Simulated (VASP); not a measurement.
# LiBr: energy against volume

LiBr (rock salt, Fm-3m, 19.840 Å³/atom and stress up to 0.10 GPa in the relaxed cell, cube axes along x, y and z) under an equal strain ε along all three axes. PBEsol in VASP (plane waves, PAW), 600 eV, 10×10×10 Γ-centred mesh, Gaussian smearing 0.05 eV; ions are relaxed, or left where forces stay under 0.02 eV/Å, within the symmetry of each cell.

Here V stands for volume and E for E less E0.

```csv
volume (Å³/atom),E less E0 (meV/atom),pressure (GPa)
18.1077,?,?
18.6735,6.73,1.89
18.9608,3.69,1.34
19.2510,1.59,0.82
19.5441,0.37,0.35
19.8403,0.00,-0.10
20.1394,0.43,-0.51
20.4414,1.62,-0.90
20.7465,3.53,-1.26
21.0546,6.14,-1.59
```

Fit E of the 9 rows that show it with the third-order Birch-Murnaghan form, a cubic in V^(-2/3). With u = V^(-2/3) - 0.137, the rows have u = 0.005075, 0.003636, 0.002219, 0.000823, -0.000552, -0.001906, -0.003240, -0.004555, -0.005850. Least squares gives E = 0.051 + 212.5·u + 215927·u² + 296970·u³. Residuals (row less fit): 0.000, -0.003, 0.001, -0.002, 0.001, 0.002, 0.001, -0.005, 0.002; standard error 0.003 (degrees of freedom: 5). Its minimum lies at u = -0.000493, so V0 = (0.136507)^(-3/2) = 19.83. There d²E/du² = 431000 and d³E/du³ = 1782000, so B0 = (4/9) × 19.83^(-7/3) × 431000 × 0.160218 = 28.8 GPa (the last factor turns the table's units into GPa), and B0' = 4 + (2/3) × 0.136507 × (1782000)/431000 = 4.4. B0' rests on the cubic coefficient alone and has a standard error of 0.1 from these residuals.

What does the fit predict for E at V = 18.1077, and how far is the calculated value from it?

u = 0.008019, so E = 0.051 + 212.5 × 0.008019 + 215927 × 0.008019² + 296970 × 0.008019³ = 15.793 meV/atom. The calculation gives 15.80 meV/atom, 0.007 meV/atom above the prediction (0.0 % of the range of E in the table). The row lies outside the fitted rows, so this is an extrapolation. The scatter of the fitted rows lies at the last printed digit.

Other structures, which can take over under pressure, weren't tried. The same form fitted to the pressure column gives B0' = 4.4; series where the two differ by over 0.4 aren't shown. Rows are the converged runs of the series near zero and its far end, less any whose ions stayed unrelaxed beside relaxed ones; series whose fitted rows scatter by over a few per cent of the range, as at a crossing or softening among them, aren't shown in this form.
